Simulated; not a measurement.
Start of a relaxation of BN 9H (hcchhchhh) (a stacking that need not occur in nature):

```xyz
18
Lattice="2.5631 0.0000 0.0000 -1.2815 2.2197 0.0000 0.0000 0.0000 18.8345" Properties=species:S:1:pos:R:3 pbc="T T T"
B      0.0000     0.0000     0.0000
N      0.0000     0.0000     1.5695
B      0.0000     2.9596     2.0927
N      0.0000     2.9596     3.6623
B      0.0000     1.4798     4.1854
N      0.0000     1.4798     5.7550
B      0.0000     0.0000     6.2782
N      0.0000     0.0000     7.8477
B      0.0000     1.4798     8.3709
N      0.0000     1.4798     9.9404
B      0.0000     0.0000    10.4636
N      0.0000     0.0000    12.0332
B      0.0000     2.9596    12.5563
N      0.0000     2.9596    14.1259
B      0.0000     0.0000    14.6491
N      0.0000     0.0000    16.2186
B      0.0000     2.9596    16.7418
N      0.0000     2.9596    18.3113
```

These are PBE (plane waves to 420 eV, PAW) values and carry that method's errors. Spin–orbit coupling is left out. Its k-point mesh 9×9×2, Fermi–Dirac width 0.01 eV.

Held fixed: nothing of the cell; free forces relaxed under 0.01 eV/Å.

**Question.** What does it relax into, and how much energy is released?

**Answer.** The energy falls by 0.021 eV, and the end has space group P3m1, which the start had and the run cannot lower.

```xyz
18
Lattice="2.5572 0.0000 0.0000 -1.2786 2.2146 0.0000 0.0000 0.0000 18.9513" Properties=species:S:1:pos:R:3 pbc="T T T"
B      0.0000     0.0000     0.0104
N      0.0000     0.0000     1.5925
B      0.0000     2.9528     2.1179
N      0.0000     2.9528     3.6880
B      0.0000     1.4764     4.2106
N      0.0000     1.4764     5.7814
B      0.0000     0.0000     6.3082
N      0.0000     0.0000     7.8912
B      0.0000     1.4764     8.4210
N      0.0000     1.4764    10.0032
B      0.0000     0.0000    10.5284
N      0.0000     0.0000    12.0981
B      0.0000     2.9528    12.6252
N      0.0000     2.9528    14.2081
B      0.0000     0.0000    14.7380
N      0.0000     0.0000    16.3198
B      0.0000     2.9528    16.8499
N      0.0000     2.9528    18.4316
```
